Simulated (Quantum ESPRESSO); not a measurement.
The steps of a band-structure calculation for Ge₃N₄ (Fd-3m, 14 atoms in the cell) with Quantum ESPRESSO.

Method of the run: revPBE, GBRV 1.5 ultrasoft (PBE) pseudopotentials (plane waves; Quantum ESPRESSO).

Step 1 (scf):

```fortran
&CONTROL
   calculation = 'scf',
   prefix = 'scf',
   outdir = './tmp',
   pseudo_dir = './',
   tprnfor = .true.,
   tstress = .true.,
/
&SYSTEM
   ibrav = 2,
   A = 8.3897800000,
   nat = 14,
   ntyp = 2,
   ecutwfc = 50,
   ecutrho = 250,
   occupations = 'smearing',
   smearing = 'gauss',
   degauss = 0.00147,
   nbnd = 74,
   input_dft = 'revpbe',
/
&ELECTRONS
   conv_thr = 1.0e-11,
   mixing_beta = 0.4,
/
ATOMIC_SPECIES
Ge    72.6300  ge_pbe_v1.4.uspp.F.UPF
N     14.0070  n_pbe_v1.2.uspp.F.UPF
ATOMIC_POSITIONS {angstrom}
Ge   -5.2436125000    5.2436125000    5.2436125000
Ge   -3.1461675000    5.2436125000    3.1461675000
Ge   -3.1461675000    3.1461675000    5.2436125000
Ge   -5.2436125000    3.1461675000    3.1461675000
Ge    0.0000000000    0.0000000000    0.0000000000
Ge   -2.0974450000    2.0974450000    2.0974450000
N    -3.2146281048    5.1751518952    5.1751518952
N    -7.2725968952    7.2725968952    7.2725968952
N    -5.1751518952    3.2146281048    5.1751518952
N    -5.3120731048    5.3120731048    7.2725968952
N    -5.1751518952    5.1751518952    3.2146281048
N    -5.3120731048    7.2725968952    5.3120731048
N    -3.2146281048    3.2146281048    3.2146281048
N    -7.2725968952    5.3120731048    5.3120731048
K_POINTS {automatic}
4 4 4  0 0 0
```

Step 2 (bands):

```fortran
&CONTROL
   calculation = 'bands',
   prefix = 'scf',
   outdir = './tmp',
   pseudo_dir = './',
   verbosity = 'high',
/
&SYSTEM
   ibrav = 2,
   A = 8.3897800000,
   nat = 14,
   ntyp = 2,
   ecutwfc = 50,
   ecutrho = 250,
   occupations = 'smearing',
   smearing = 'gauss',
   degauss = 0.00147,
   nbnd = 75,
   input_dft = 'revpbe',
/
&ELECTRONS
   conv_thr = 1.0e-11,
   startingwfc = 'random',
   diago_thr_init = 1.0d-6,
   diagonalization = 'cg',
/
ATOMIC_SPECIES
Ge    72.6300  ge_pbe_v1.4.uspp.F.UPF
N     14.0070  n_pbe_v1.2.uspp.F.UPF
ATOMIC_POSITIONS {angstrom}
Ge   -5.2436125000    5.2436125000    5.2436125000
Ge   -3.1461675000    5.2436125000    3.1461675000
Ge   -3.1461675000    3.1461675000    5.2436125000
Ge   -5.2436125000    3.1461675000    3.1461675000
Ge    0.0000000000    0.0000000000    0.0000000000
Ge   -2.0974450000    2.0974450000    2.0974450000
N    -3.2146281048    5.1751518952    5.1751518952
N    -7.2725968952    7.2725968952    7.2725968952
N    -5.1751518952    3.2146281048    5.1751518952
N    -5.3120731048    5.3120731048    7.2725968952
N    -5.1751518952    5.1751518952    3.2146281048
N    -5.3120731048    7.2725968952    5.3120731048
N    -3.2146281048    3.2146281048    3.2146281048
N    -7.2725968952    5.3120731048    5.3120731048
K_POINTS {crystal_b}
12
  0.00000000   0.00000000   0.00000000   7  ! G
  0.50000000   0.00000000   0.50000000   4  ! X
  0.50000000   0.25000000   0.75000000   3  ! W
  0.37500000   0.37500000   0.75000000   8  ! K
  0.00000000   0.00000000   0.00000000   6  ! G
  0.50000000   0.50000000   0.50000000   5  ! L
  0.62500000   0.25000000   0.62500000   3  ! U
  0.50000000   0.25000000   0.75000000   5  ! W
  0.50000000   0.50000000   0.50000000   5  ! L
  0.37500000   0.37500000   0.75000000   1  ! K
  0.62500000   0.25000000   0.62500000   3  ! U
  0.50000000   0.00000000   0.50000000   1  ! X
```

Step 3 (bands.x):

```fortran
&BANDS
   prefix = 'scf',
   outdir = './tmp',
   filband = 'bands.dat',
   lsym = .false.,
/
```

Output of bands (abridged):

```
     Atomic positions and unit cell read from directory:
     ./tmp/scf.save/
     G-vector sticks info
     --------------------
     sticks:   dense  smooth     PW     G-vecs:    dense   smooth      PW
     Sum        2161    1735    499                66299    47591    7119

     bravais-lattice index     =            2
     lattice parameter (alat)  =      15.8544  a.u.
     unit-cell volume          =     996.2959 (a.u.)^3
   [... lines left out ...]
   -12.6650 -12.6556 -12.6556 -12.6136 -12.6136 -12.6136  -6.5338  -3.8571
    -2.8800  -2.8800  -2.8800  -1.9358  -1.9358  -1.9358   0.8283   1.8278
     2.5839   2.5839   2.5839   4.9317   4.9317   7.1572   7.1572   7.1572
     8.7241   8.7241   8.7241   9.5133   9.5133   9.5133  10.6323  10.6323
    10.6323  10.7733  10.7733  11.0676  11.0676  11.0676  12.7105  13.1806
    13.1806  13.1806  13.4335  16.1332  17.1090  17.1090  17.1090  19.2038
    19.2038  19.2038  19.9792

          k =-0.1429 0.0000 0.0000 (  5953 PWs)   bands (ev):

   -13.2895 -13.2895 -13.2895 -13.2822 -13.2822 -13.2820 -13.2134 -13.2133
   -13.2079 -13.2078 -12.8776 -12.8770 -12.8770 -12.8140 -12.7783 -12.7761
   -12.6976 -12.6976 -12.6963 -12.6915 -12.6905 -12.6905 -12.6661 -12.6650
   -12.6650 -12.6565 -12.6556 -12.6149 -12.6144 -12.6144  -6.5020  -3.8733
    -2.9171  -2.9003  -2.9003  -2.0434  -1.9227  -1.9227   0.9205   1.9163
     2.6396   2.6396   2.6484   4.9650   5.0052   7.0650   7.1281   7.1281
     8.6437   8.6569   8.6569   9.3462   9.5317   9.5317  10.3427  10.5918
    10.5918  10.7100  10.7850  10.9897  10.9897  11.0622  12.9554  13.2205
    13.3141  13.3141  13.6190  16.2037  17.1823  17.2153  17.2153  19.1240
    19.1619  19.1620  19.8806

   [... 49 blocks of this kind left out ...]
```

Output of bands.x (abridged):

```
     Reading xml data from directory:

     ./tmp/scf.save/

     G-vector sticks info
     --------------------
     sticks:   dense  smooth     PW     G-vecs:    dense   smooth      PW
     Sum        2161    1735    499                66299    47591    7119

     Reading collected, re-writing distributed wavefunctions
     high-symmetry point:  0.0000 0.0000 0.0000   x coordinate   0.0000
     high-symmetry point: -1.0000 0.0000 0.0000   x coordinate   1.0000
     high-symmetry point: -1.0000 0.5000 0.0000   x coordinate   1.5000
     high-symmetry point: -0.7500 0.7500 0.0000   x coordinate   1.8536
     high-symmetry point:  0.0000 0.0000 0.0000   x coordinate   2.9142
     high-symmetry point: -0.5000 0.5000 0.5000   x coordinate   3.7802
     high-symmetry point: -1.0000 0.2500 0.2500   x coordinate   4.3926
     high-symmetry point: -1.0000 0.5000 0.0000   x coordinate   4.7462
     high-symmetry point: -0.5000 0.5000 0.5000   x coordinate   5.4533
     high-symmetry point: -0.7500 0.7500 0.0000   x coordinate   6.0656
     high-symmetry point: -1.0000 0.2500 0.2500   x coordinate   6.6780
     high-symmetry point: -1.0000 0.0000 0.0000   x coordinate   7.0316

     Plottable bands (eV) written to file bands.dat.gnu
     Bands written to file bands.dat

   JOB DONE.
```

The gap along the path is 1.64 eV.

The starting cell comes from a database of computed structures (which also holds hypothetical and non-ambient phases and stackings), without a prior relaxation at this level. Its lattice was rescaled by a random factor within 2.5 % of one.
